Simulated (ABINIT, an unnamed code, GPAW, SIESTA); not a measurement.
Code comparison for GaN (P6_3mc, 4 atoms in the cell)

Band-structure calculation.

```xyz
4
Lattice="3.1972 0.0000 0.0000 -1.5986 2.7689 0.0000 0.0000 0.0000 5.2070" Properties=species:S:1:pos:R:3 pbc="T T T"
Ga     1.5986     0.9230     3.0784
Ga     0.0000     1.8459     0.4749
N      1.5986     0.9230     5.0445
N      0.0000     1.8459     2.4410
```

Shared settings, as the unnamed code writes them: kpoints.mp_grid.grid = 6 6 4; scf.occupations.method = fermi_dirac; scf.occupations.width = 0.0037 Ry. Potentials and cutoffs stand in the table.

```csv
code,model,gap along the path (eV),smallest direct gap (eV),cutoff
ABINIT,"PBE, PAW (JTH v2.0 PBE PAW)",1.84,1.84,707 eV
GPAW,"PBE, GPAW PAW datasets PBE (gpaw-data 1.0.1)",1.97,1.97,950 eV
SIESTA,"GGA PBE, numerical atomic orbitals TZP, PseudoDojo PBE standard norm-conserving potentials (rewritten from UPF to PSML)",1.87,1.87,grid 350 Ry
unnamed code,"PBE, default PAW files",1.85,1.85,default
```

The spread over the programs that give each value: gap along the path within 0.13 eV; smallest direct gap within 0.13 eV. The programs don't treat the same electrons: GPAW's run keeps the Ga 3d electrons in the frozen core (16 valence electrons in the cell), while the other three treat them as valence (36). GPAW's larger gap is therefore not a like-for-like difference between codes.

SIESTA uses small atom-centred bases, whose incompleteness enters pressures, forces and empty levels differently from a plane-wave cutoff.

The starting cell comes from a database of published, mostly measured structures (it also holds non-ambient and calculated ones), without a prior relaxation at this level.

Left out of this page: Quantum ESPRESSO and FLEUR (not drawn, or without a comparable value); CP2K (unsound by tests on forces, stress, charge or solver warnings).

Keys are those of the unnamed code.
